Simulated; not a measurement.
A computed series for BeS: response to strain

Consider BeS in the zinc blende structure (space group F-43m, No. 216).

```
CELL_PARAMETERS angstrom
      0.00000     2.43799     2.43799
      2.43799     0.00000     2.43799
      2.43799     2.43799     0.00000
ATOMIC_POSITIONS crystal
  S  0.75000 0.75000 0.75000
  Be 0.00000 0.00000 0.00000
```

Cartesian axes are those of the cell as printed.

Strains are applied to the cell and any free atomic positions relax; under stress the whole cell relaxes.

Level of theory: Kohn–Sham DFT with the PBE functional, run with PAW and 420 eV plane waves, without spin-orbit coupling.

Notes on the quantities. energy relative to the base: free energy F.

```json
[
 {"case": "base", "energy relative to the base": "0 meV/atom", "pressure": "0.01 GPa", "band gap": "3.15 eV", "volume per atom": "14.49 Å³", "smallest direct gap": "5.61 eV"},
 {"case": "isotropic strain −0.66 %", "energy relative to the base": "+1.7 meV/atom", "pressure": "1.92 GPa", "band gap": "3.10 eV", "volume per atom": "14.21 Å³", "smallest direct gap": "5.63 eV"},
 {"case": "uniaxial strain ε_yy = +3.66 %", "energy relative to the base": "+9.3 meV/atom", "pressure": "-3.13 GPa", "band gap": "3.07 eV", "volume per atom": "15.02 Å³", "smallest direct gap": "5.38 eV"},
 {"case": "tensor shear ε_xy = −0.57 %", "energy relative to the base": "+0.5 meV/atom", "pressure": "0.01 GPa", "band gap": "3.10 eV", "volume per atom": "14.49 Å³", "smallest direct gap": "5.52 eV"},
 {"case": "tensor shear ε_yz = +2.17 %", "energy relative to the base": "+7.0 meV/atom", "pressure": "0.11 GPa", "band gap": "2.92 eV", "volume per atom": "14.48 Å³", "smallest direct gap": "5.15 eV"},
 {"case": "uniaxial stress, 8 GPa tension along x", "energy relative to the base": "+22 meV/atom", "pressure": "–", "band gap": "2.89 eV", "volume per atom": "14.93 Å³", "smallest direct gap": "5.30 eV"}
]
```

Stability under load was not tested beyond the relaxation.
